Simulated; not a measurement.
Start of a relaxation of bcc Mo (1 1 1) on silicon (1 1 1) (film strained to the substrate, faces as cut), prepared with a machine-learned potential:

```
CELL_PARAMETERS angstrom
      7.73575     0.00000    -0.00666
      3.86787     6.69935     0.02919
      3.19904     2.93120    23.89208
ATOMIC_POSITIONS crystal
  Si 0.59414 0.96876 0.03570
  Si 0.18647 0.82915 0.06314
  Si 0.45650 0.48073 0.06352
  Si 0.11093 0.55593 0.06231
  Si 0.93038 0.30845 0.02939
  Si 0.27902 0.31586 0.99600
  Si 0.92643 0.98758 0.99734
  Si 0.59491 0.66460 0.99881
  Si 0.21560 0.55841 0.18936
  Si 0.71539 0.56890 0.17968
  Si 0.22455 0.06528 0.17995
  Si 0.72044 0.05452 0.18263
  Si 0.56194 0.91685 0.13956
  Si 0.06423 0.90488 0.15364
  Si 0.55413 0.40402 0.15545
  Si 0.05635 0.41585 0.15157
  Si 0.86030 0.16693 0.31553
  Si 0.35834 0.16195 0.31741
  Si 0.85758 0.66252 0.31813
  Si 0.36074 0.66887 0.31158
  Si 0.19639 0.51067 0.28661
  Si 0.70060 0.51600 0.28064
  Si 0.19905 0.01728 0.28057
  Si 0.69861 0.01121 0.28375
  Si 0.51029 0.76201 0.44546
  Si 0.01194 0.77248 0.44585
  Si 0.50105 0.27425 0.44345
  Si 0.00908 0.25868 0.45921
  Si 0.84577 0.12175 0.41750
  Si 0.34076 0.11312 0.41735
  Si 0.85189 0.60886 0.41925
  Si 0.34627 0.62162 0.40890
  Si 0.02089 0.48981 0.59987
  Si 0.67965 0.18139 0.59998
  Si 0.33879 0.84509 0.60256
  Si 0.69129 0.85268 0.56922
  Si 0.48742 0.60672 0.53554
  Si 0.13401 0.69312 0.53550
  Si 0.40453 0.34119 0.53566
  Si 0.01318 0.19075 0.56276
  Mo 0.33390 0.48922 0.64473
  Mo 0.99942 0.14335 0.66628
  Mo 0.66312 0.80490 0.67111
  Mo 0.99170 0.84773 0.62060
  Mo 0.68695 0.50243 0.61818
  Mo 0.34768 0.14784 0.61987
  Mo 0.99004 0.77154 0.74090
  Mo 0.64994 0.43835 0.74071
  Mo 0.31973 0.10918 0.74114
  Mo 0.65236 0.13195 0.70425
  Mo 0.32611 0.78282 0.70633
  Mo 0.00071 0.45773 0.70383
  Mo 0.63941 0.06938 0.81878
  Mo 0.30466 0.73540 0.82229
  Mo 0.97263 0.40464 0.81705
  Mo 0.31385 0.42309 0.77611
  Mo 0.97933 0.08881 0.77957
  Mo 0.64642 0.75392 0.78170
  Mo 0.29119 0.37630 0.89233
  Mo 0.96316 0.02922 0.89359
  Mo 0.61445 0.70230 0.89470
  Mo 0.96846 0.71927 0.85761
  Mo 0.62748 0.38752 0.85742
  Mo 0.29847 0.04972 0.85767
  Mo 0.92321 0.66278 0.97849
  Mo 0.61994 0.31962 0.97897
  Mo 0.26818 0.01135 0.97991
  Mo 0.61438 0.01835 0.93211
  Mo 0.27546 0.67501 0.95420
  Mo 0.95191 0.35232 0.92763
```

Method: PBE (plane waves to 420 eV, PAW). No spin–orbit coupling; the runs are not spin-polarised. Its k-point mesh 4×4×1, Fermi–Dirac width 0.05 eV.

Held fixed: cell quantities a, b, gamma; free forces relaxed under 0.04 eV/Å.

Task: What does it relax into, and how much energy is released?

Result: The energy falls by 2.994 eV, and the end has space group P1.

```
CELL_PARAMETERS angstrom
      7.73564    -0.00014     0.04173
      3.86788     6.69936     0.02759
      3.34849     2.83872    24.00445
ATOMIC_POSITIONS crystal
  Si 0.60012 0.89642 0.04034
  Si 0.18893 0.80817 0.05930
  Si 0.44880 0.44703 0.06239
  Si 0.09017 0.53170 0.06625
  Si 0.94550 0.29880 0.03608
  Si 0.30166 0.32240 0.99766
  Si 0.92943 0.01315 0.99618
  Si 0.59749 0.65237 0.99855
  Si 0.21079 0.53588 0.19398
  Si 0.70550 0.54694 0.17998
  Si 0.22278 0.04492 0.17915
  Si 0.72167 0.03092 0.18232
  Si 0.56250 0.89142 0.14181
  Si 0.06856 0.87648 0.15291
  Si 0.54471 0.38131 0.15467
  Si 0.04923 0.39748 0.15593
  Si 0.85005 0.15669 0.31307
  Si 0.35183 0.14410 0.31885
  Si 0.84635 0.64679 0.31953
  Si 0.35404 0.65874 0.31056
  Si 0.18947 0.49404 0.29033
  Si 0.69198 0.50320 0.27886
  Si 0.19330 0.00553 0.27893
  Si 0.69317 0.99305 0.28333
  Si 0.48232 0.75242 0.45189
  Si 0.99344 0.77044 0.43751
  Si 0.47626 0.27234 0.44369
  Si 0.98553 0.25603 0.45515
  Si 0.82243 0.12137 0.41367
  Si 0.32444 0.10005 0.41864
  Si 0.82396 0.60346 0.41948
  Si 0.33477 0.61580 0.40640
  Si 0.03730 0.48222 0.60120
  Si 0.66642 0.19060 0.59984
  Si 0.35720 0.86636 0.60380
  Si 0.68859 0.84858 0.56359
  Si 0.42774 0.62247 0.54541
  Si 0.06563 0.71336 0.52953
  Si 0.36348 0.35034 0.53578
  Si 0.94368 0.19959 0.55652
  Mo 0.34938 0.48937 0.66440
  Mo 0.02173 0.15185 0.66179
  Mo 0.69487 0.81257 0.66807
  Mo 0.02345 0.84402 0.62111
  Mo 0.69156 0.50191 0.62315
  Mo 0.36542 0.15994 0.62929
  Mo 0.00333 0.78840 0.74143
  Mo 0.67145 0.45156 0.74041
  Mo 0.33695 0.11635 0.74265
  Mo 0.67964 0.13374 0.70542
  Mo 0.34479 0.79920 0.70693
  Mo 0.01221 0.46663 0.70607
  Mo 0.65160 0.08714 0.81759
  Mo 0.31856 0.75101 0.81962
  Mo 0.98590 0.42032 0.81681
  Mo 0.32791 0.43684 0.77949
  Mo 0.99471 0.10190 0.78027
  Mo 0.66027 0.76817 0.78180
  Mo 0.30193 0.38706 0.89270
  Mo 0.97066 0.05263 0.89169
  Mo 0.63396 0.72256 0.89283
  Mo 0.97483 0.73678 0.85675
  Mo 0.64361 0.40180 0.85621
  Mo 0.31119 0.07187 0.85805
  Mo 0.93624 0.68244 0.97427
  Mo 0.62631 0.34827 0.96962
  Mo 0.28433 0.01441 0.97632
  Mo 0.62752 0.03549 0.93603
  Mo 0.28611 0.70512 0.93369
  Mo 0.96242 0.37255 0.93093
```
